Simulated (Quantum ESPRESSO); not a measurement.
## Short convergence ladders for Br (Cm, 4 atoms in the cell)

```
CELL_PARAMETERS angstrom
      2.23328    -3.32499     0.00000
      2.23328     3.32499     0.00000
      0.00000     0.00000     8.69384
ATOMIC_POSITIONS crystal
  Br 0.86100 0.86100 0.89475
  Br 0.63900 0.63900 0.38900
  Br 0.36100 0.36100 0.61100
  Br 0.13900 0.13900 0.11100
```

Base method: PBE, GBRV 1.5 ultrasoft (PBE) pseudopotentials (plane waves; Quantum ESPRESSO).

Base settings: ecutwfc = 40 Ry; ecutrho = 200 Ry; occupations = smearing; smearing = fermi-dirac; degauss = 0.00147 Ry; potentials = {Br: br_pbe_v1.4.uspp.F.UPF}; K_POINTS = automatic 3 3 2 0 0 0; conv_thr = 1e-10 Ry; mixing_beta = 0.3.

The count of work is k-points × plane waves × bands × iterations; it is no time. Core times come from one kind of shared machine, to one figure; runs under 30 s give none.

**Shifted k-point meshes**

Only quantities that move along the ladder and can be compared are tabulated.

```tsv
K_POINTS	free energy less the last step's (meV/atom)	largest difference of a force vector from the last step's (eV/Å)	count of work / last	core time / last (rough)
automatic 2 2 1 1 1 1	11.01	0.277	0.0022	–
automatic 3 3 2 1 1 1	-0.96	0.023	0.0079	–
automatic 5 5 2 1 1 1	-0.39	0.006	0.020	0.04
automatic 6 6 3 1 1 1	0.02	0.000	0.040	0.06
automatic 8 8 4 1 1 1	0.00	0.000	0.095	0.1
automatic 10 10 5 1 1 1	0.00	0.000	0.18	0.2
automatic 13 13 6 1 1 1	0.00	0.000	0.36	0.4
automatic 19 19 8 1 1 1	0.00	0.000	1.0	1
```

Coarsest K_POINTS that holds the forces within 0.01 eV/Å of the last step, with all finer ones: automatic 5 5 2 1 1 1, at 0.020 of the last step's count of work and about 0.04 of the last step's time; the step before is off by 0.023 eV/Å.

Coarsest K_POINTS that holds the free energy within 2 meV/atom of the last step, with all finer ones: automatic 3 3 2 1 1 1, at 0.0079 of the last step's count of work; the step before is off by 11 meV/atom.

**The width of Fermi-Dirac smearing**

The mesh stays at the base's, so the ladder's end is converged at best in this setting alone.

Only quantities that move along the ladder and can be compared are tabulated; the gap is left out on so coarse a mesh.

```tsv
degauss	free energy less the last step's (meV/atom)	pressure (GPa)	largest difference of a force vector from the last step's (eV/Å)
0.073499 Ry	-649.51	8.83	2.325
0.036749 Ry	-91.09	4.54	0.699
0.0147 Ry	-1.05	2.98	0.026
0.0073499 Ry	0.00	2.94	0.000
```

Widest degauss that holds the pressure within 0.5 GPa of the last step, with all finer ones: 0.0147 Ry; the step before is off by 1.6 GPa.

Widest degauss that holds the forces within 0.02 eV/Å: not settled: the last two steps still differ by 0.026 eV/Å, over half the tolerance, so the ladder does not show it.

Widest degauss that holds the free energy within 5 meV/atom of the last step, with all finer ones: 0.0147 Ry; the step before is off by 91 meV/atom.

On the base run: the starting cell has typed, rounded lattice constants, without a prior relaxation at this level. Its lattice was rescaled by up to half a per cent. One atom was moved a little off its site on purpose. In the base run, forces exceed 1 eV/Å.
